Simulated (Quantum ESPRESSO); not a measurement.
A self-consistent single point of GeO₂ (P3_221, 9 atoms in the cell) with Quantum ESPRESSO.

Method: PBE, GBRV 1.5 ultrasoft (PBE) pseudopotentials (plane waves; Quantum ESPRESSO).

```yaml
crystal:
  lattice:
    - [4.98427, 0.00000, 0.00000]
    - [-2.49214, 4.31651, 0.00000]
    - [0.00000, 0.00000, 5.67995]
  atoms:
    - { symbol: Ge, position: [0.55154, 0.55154, 0.50000] }
    - { symbol: Ge, position: [0.44846, 0.00000, 0.16667] }
    - { symbol: Ge, position: [0.00000, 0.44846, 0.83333] }
    - { symbol: O, position: [0.30593, 0.39511, 0.74468] }
    - { symbol: O, position: [0.60489, 0.91082, 0.41135] }
    - { symbol: O, position: [0.08918, 0.69407, 0.07801] }
    - { symbol: O, position: [0.39511, 0.30593, 0.25532] }
    - { symbol: O, position: [0.91082, 0.60489, 0.58865] }
    - { symbol: O, position: [0.69407, 0.08918, 0.92199] }
```

Reference input (self-consistent single point, DFT, PBE, plane waves, GBRV 1.5 ultrasoft (PBE) pseudopotentials): ecutwfc = 50 Ry; ecutrho = 250 Ry; occupations = smearing; smearing = gauss; degauss = 0.000734986 Ry; potentials = {Ge: ge_pbe_v1.4.uspp.F.UPF, O: o_pbe_v1.2.uspp.F.UPF}; K_POINTS = automatic 5 5 4 0 0 0; conv_thr = 1e-10 Ry; mixing_beta = 0.7. This run's input differs from it in these lines:

```diff
@@ -15,3 +15,3 @@
  ecutwfc = 50,
- ecutrho = 250,
+ ecutrho = 100,
  occupations = 'smearing',
```

Output, abridged:

```
     Self-consistent Calculation

     iteration #  1     ecut=    50.00 Ry     beta= 0.70

---- Real-time Memory Report at c_bands before calling an iterative solver
           129 MiB given to the printing process from OS
            92 MiB allocation reported by mallinfo(arena+hblkhd)
------------------

     total energy              =    -833.92013360 Ry
     estimated scf accuracy    <       2.40666157 Ry

     iteration #  2     ecut=    50.00 Ry     beta= 0.70

---- Real-time Memory Report at c_bands before calling an iterative solver
           183 MiB given to the printing process from OS
   [... lines left out ...]

---- Real-time Memory Report at c_bands before calling an iterative solver
           188 MiB given to the printing process from OS
           116 MiB allocation reported by mallinfo(arena+hblkhd)
------------------

     total energy              =    -835.01856943 Ry
     estimated scf accuracy    <          3.4E-10 Ry

     iteration # 11     ecut=    50.00 Ry     beta= 0.70

---- Real-time Memory Report at c_bands before calling an iterative solver
           188 MiB given to the printing process from OS
           117 MiB allocation reported by mallinfo(arena+hblkhd)
------------------
     End of self-consistent calculation

     the Fermi energy is     5.9589 ev

!    total energy              =    -835.01856943 Ry
     estimated scf accuracy    <          1.3E-11 Ry
     smearing contrib. (-TS)   =      -0.00000000 Ry
     internal energy E=F+TS    =    -835.01856943 Ry

     convergence has been achieved in  11 iterations

     Forces acting on atoms (cartesian axes, Ry/au):

     atom    1 type  1   force =    -0.00189673   -0.00328524   -0.00000000
     atom    2 type  1   force =     0.00379347   -0.00000000    0.00000000
     atom    3 type  1   force =    -0.00189673    0.00328524    0.00000000
     atom    4 type  2   force =     0.00505807   -0.00910598    0.00645062
     atom    5 type  2   force =     0.00535698    0.00893341    0.00645062
   [... lines left out ...]

     Total force =     0.030722     Total SCF correction =     0.000005

          total   stress  (Ry/bohr**3)                   (kbar)     P=      169.42
   0.00114148   0.00000000   0.00000000          167.92        0.00        0.00
   0.00000000   0.00114148   0.00000000            0.00      167.92        0.00
   0.00000000   0.00000000   0.00117209            0.00        0.00      172.42

   JOB DONE.
```

The self-consistency converged in 11 iterations, but the density cutoff is too low: it is only twice the wavefunction cutoff, and Quantum ESPRESSO warns below four times. The shifts that follow are numerical errors of this cutoff, and the lower energy is no better one. Against the reference run the free energy falls by 139 meV/atom, the pressure goes from 5.05 to 16.94 GPa, the largest force goes from 0.333 to 0.315 eV/Å and the gap on the mesh goes from 3.517 to 3.449 eV.

The starting cell comes from a database of computed structures (which also holds hypothetical and non-ambient phases and stackings), without a prior relaxation at this level. Its lattice was rescaled by a random factor within 2.5 % of one.

Cost on one core of a shared machine: roughly 40 s.
